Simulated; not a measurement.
Consider Cl vacancy in CaCl2 (P4_2/mnm), charge state +1. The step: one Cl atom jumps into the vacancy from a nearby Cl site; the atom moves 3.67 Å along (-0.09, 0.47, -0.47) of the unit cell; the moving atom starts with neighbours Ca at 2.74, Ca at 2.79, Ca at 2.82 Å and ends with Ca at 2.72, Ca at 2.79, Ca at 2.81; Cl at 3.52 Å. A PBE band (plane-wave PAW, the Γ point alone, 72 host sites, 66 SCF runs with any check of the saddle's order, static, no finite-size correction) gives a forward barrier of 0.45 eV. The program found a first-order saddle point. The charge state is imposed; whether it is stable for some Fermi level was not computed. Forms of the defect that were not tried may lie lower.

Single points at the band's start and saddle point can refine it. Rough cost of one point, in units of the band's mean SCF on the same machine:

| Level | Cost of one point |
|---|---|
| PBE, a 2×2×2 k-point mesh shifted by half a step | about 9 |
| r2SCAN at 500 eV, the Γ point alone | about 3 |

Which of these move the barrier by more than 0.1 eV, and how far does each move it?

Not one does. PBE, a 2×2×2 k-point mesh shifted by half a step: 0.00 eV; r2SCAN at 500 eV, the Γ point alone: +0.05 eV. Each functional is compared with PBE at the same k-points.

The program is a first-principles code.
